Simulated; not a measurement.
```yaml
crystal:
  lattice:
    - [6.50953, 0.00000, 0.01384]
    - [0.00000, 5.61099, 0.00000]
    - [0.01115, 0.00000, 5.26315]
  atoms:
    - { symbol: Zn, position: [0.01709, 0.34629, 0.00949] }
    - { symbol: Ga, position: [0.49026, 0.33574, 0.00013] }
    - { symbol: Ga, position: [0.24746, 0.84001, 0.00252] }
    - { symbol: Ga, position: [0.75044, 0.82228, 0.99057] }
    - { symbol: Ga, position: [0.24746, 0.15999, 0.50252] }
    - { symbol: Ga, position: [0.75044, 0.17772, 0.49057] }
    - { symbol: Ga, position: [0.49026, 0.66426, 0.50013] }
    - { symbol: Zn, position: [0.01709, 0.65371, 0.50949] }
    - { symbol: N, position: [0.99896, 0.31627, 0.38775] }
    - { symbol: N, position: [0.50240, 0.33560, 0.37376] }
    - { symbol: N, position: [0.26046, 0.83650, 0.37200] }
    - { symbol: O, position: [0.73293, 0.84497, 0.36779] }
    - { symbol: N, position: [0.26046, 0.16350, 0.87200] }
    - { symbol: O, position: [0.73293, 0.15503, 0.86779] }
    - { symbol: N, position: [0.50240, 0.66440, 0.87376] }
    - { symbol: N, position: [0.99896, 0.68373, 0.88775] }
```

The mixing enthalpy is taken against the end members in the wurtzite type, relaxed in the same cell and mesh.

Level of theory: PBE (plane waves to 420 eV, PAW). No spin–orbit coupling; PBE gaps are too small against experiment. Its k-point mesh 3×4×4, Fermi–Dirac width 0.01 eV.

Task: Give the composition and order of this alloy cell, and its volume, bond lengths, mixing enthalpy and gap.

Result: A 16-atom cell of (Ga,Zn)(N,O) started in the wurtzite structure, site fractions Ga 0.750, Zn 0.250, N 0.750, O 0.250, short-range order -0.11 in the first shell of the mixed sites (0 is random, a negative value favours unlike neighbours), space group Pc at the end.
* **volume per atom**: 12.01 Å³
* **Ga–N bonds**: 1.947 Å on average, from 1.873 to 2.043 (18)
* **N–Zn bonds**: 2.007 Å on average, from 2.001 to 2.019 (6)
* **Ga–O bonds**: 1.990 Å on average, from 1.979 to 2.000 (6)
* **O–Zn bonds**: 2.267 Å on average, from 2.267 to 2.267 (2)
* **mixing enthalpy per site of the first mixed sublattice**: 103 meV
* **departure of the mean lattice parameter from Vegard's line**: +0.3 %
* **PBE gap over the mesh and listed points off it**: 1.01 eV
* **gap bowing from this cell (PBE)**: 2.4 eV
